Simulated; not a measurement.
```yaml
crystal:
  lattice:
    - [2.70843, 0.00000, 0.00000]
    - [-1.35422, 2.34557, 0.00000]
    - [0.00000, 0.00000, 8.70812]
  atoms:
    - { symbol: Ru, position: [0.00000, 0.00000, 0.00000] }
    - { symbol: Ru, position: [0.66667, 0.33333, 0.25000] }
    - { symbol: Ru, position: [0.33333, 0.66667, 0.50000] }
    - { symbol: Ru, position: [0.66667, 0.33333, 0.75000] }
```

Calculation: PBE (plane waves to 420 eV, PAW). Scalar-relativistic, without spin–orbit coupling; the runs are not spin-polarised. Its k-point mesh 27×27×12, Fermi–Dirac width 0.1 eV.

Task: Which polytype is this, and how does it compare with the cubic form?

Result: Ru 4H (hchc), stacking ACBC, hexagonality 50 %, space group P6_3/mmc (a stacking that need not occur in nature); -32 meV/atom against 3C, layer spacing over a = 0.8038 (ideal 0.8165).
